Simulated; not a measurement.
Ba on the Zr site in monoclinic ZrO2 (start: the Zr site; 96-site cell, 2×2×2 shifted sampling), O-rich (Δμ(Zr) = -10.26 eV, Δμ(Ba) = -5.65 eV, bounded by BaO2 (I4/mmm); BaZrO3, which would hold Δμ(Ba) lower, is left out; gases as isolated molecules at 0 K). Method: PBE, PAW (plane waves to 420 eV). In charge state −2 (not spin-polarised) the formation energy is 4.63 eV with the Fermi level at the valence-band maximum; take the Fermi level 1.90 eV above it, where this charge is the stable one. The crystal has 2.77 × 10^22 Zr sites per cm³.

Estimate the equilibrium concentration at 1300 K in the dilute limit, leaving out vibrational entropy and degeneracy.

E_f = 4.63 + (−2)(1.9) = 0.83 eV; kT = 0.1120 eV; c = N exp(−E_f / kT) = 2.77 × 10^22 × exp(−7.4) ≈ 2 × 10^19 cm^-3. An error of 0.2 eV in E_f moves this by a factor of 6. This is an upper estimate as far as the Ba supply goes: in equilibrium with BaZrO3 instead of BaO2, E_f is higher and c lower.
